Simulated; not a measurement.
This concerns the energy change on adding H to slab B from H2 (gas). Reaction: cell B + 1/2 H2 (gas) → cell A. The sign is products less reactants.

Cell A: a slab of Mo (bcc, Im-3m) cut along (110), 9 atoms, oblique cell of 3.16 × 2.74 Å (7.1 Å²), symmetry Cm, 16.6 Å thick under 16 Å of vacuum, in-plane vectors held at the crystal's; planes from bottom to top: Mo × 8 | H; added, foreign or displaced atoms, above the top plane: H bound to 3 Mo at 1.91–2.02 Å; against B it holds H more, on a cell with one atom a plane; spin state with PBE: run without spin, k-point mesh 18×21×1.
```
CELL_PARAMETERS angstrom
      3.16112     0.00000     0.00000
      1.58056     2.23525     0.00000
      0.00000     0.00000    32.47400
ATOMIC_POSITIONS crystal
  Mo 0.49962 0.00070 0.24830
  Mo 0.99968 0.00059 0.31390
  Mo 0.49966 0.00063 0.38308
  Mo 0.99972 0.00053 0.45199
  Mo 0.49935 0.00129 0.52081
  Mo 0.99933 0.00136 0.58967
  Mo 0.50131 0.99744 0.65862
  Mo 0.01165 0.97677 0.72621
  H  0.36469 0.27071 0.75917
```

Cell B: a slab of Mo (bcc, Im-3m) cut along (110), 8 atoms, oblique cell of 3.16 × 2.74 Å (7.1 Å²), symmetry Cmme, 15.5 Å thick under 16 Å of vacuum, in-plane vectors held at the crystal's; planes from bottom to top: Mo × 8; all atoms within 0.5 Å of the crystal's sites, so no reconstruction; spin state with PBE: run without spin, k-point mesh 18×21×1.
```yaml
crystal:
  lattice:
    - [3.16112, 0.00000, 0.00000]
    - [1.58056, 2.23525, 0.00000]
    - [0.00000, 0.00000, 31.64672]
  atoms:
    - { symbol: Mo, position: [0.50000, 0.00000, 0.25559] }
    - { symbol: Mo, position: [0.00000, 0.00000, 0.32298] }
    - { symbol: Mo, position: [0.50000, 0.00000, 0.39401] }
    - { symbol: Mo, position: [0.00000, 0.00000, 0.46467] }
    - { symbol: Mo, position: [0.50000, 0.00000, 0.53533] }
    - { symbol: Mo, position: [0.00000, 0.00000, 0.60599] }
    - { symbol: Mo, position: [0.50000, 0.00000, 0.67702] }
    - { symbol: Mo, position: [0.00000, 0.00000, 0.74441] }
```

Reference: an isolated H2 molecule (singlet) in a box of 11 × 11 × 13 Å.

Computed with an electronic-structure code (plane waves, PAW), its PAW set soft_1, cutoff 420 eV, 500 eV for r2SCAN. The structures are at rest with PBE, within the held lattices; other levels are single points on them. Neutral cells; Fermi-Dirac smearing of at most 0.10 eV in the solids, energies taken to zero width. The lattices are those relaxed with PBE, so at other levels the solids can be strained, which adds to the spread. A dispersion term (D3(BJ), or D4 for r2SCAN) was computed beside these levels and is taken off wherever the name lacks it. Static lattices, no vibrational contributions. Cells are local rest points, mostly with their start's symmetry. Values are for these cell sizes. Cell A has symmetry Cm and got no random move, so less symmetric positions, which may lie lower, weren't tried.

**Question.** Predict the value from r2SCAN.

**Answer.** -0.78 eV, for cell B + 1/2 H2 (gas) → cell A.

**Question.** What do the other levels give, and how wide is the spread?

**Answer.** 
```csv
Functional,value (eV),less r2SCAN
PBE,-0.71,0.07
```

The levels span 0.07 eV, from r2SCAN (-0.78) to PBE (-0.71).

The program is a first-principles code.
